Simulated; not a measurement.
CrN (P-6m2, No. 187; start mp-1183691) was calculated with LDA (plane waves, PAW).

Run with plane-wave cutoff 520 eV, 24×24×22 k mesh (along the axes of the cell as run), Fermi–Dirac smearing 0.05 eV, spin-polarised start, scalar-relativistic PAW data made under PBE.

Cell (relaxed at this level):

Space group P-6m2 (No. 187); a = b = 2.6275 Å, c = 2.5494 Å, α = β = 90.00°, γ = 120.00°

```json
[
 {"atom": "Cr", "site": "1f", "symmetry": "-6m2", "x": "0.6667", "y": "0.3333", "z": "0.5000"},
 {"atom": "N", "site": "1c", "symmetry": "-6m2", "x": "0.3333", "y": "0.6667", "z": "0.0000"}
]
```

Task: Predict the bulk modulus B0.

Result: 
- bulk modulus B0 = 412 GPa

The run finds no gap.

Note: the starting moments vanished in the run, and other orders were not tried; the bulk modulus is −V dP/dV from two relaxed cells at ±2 % in volume; the relaxation could not lower the start's symmetry, so the cell can be a saddle point above a distorted one.

Computing time: roughly 5 core-minutes.

A start named mp-… is a Materials Project structure, which can be a computed phase never made.
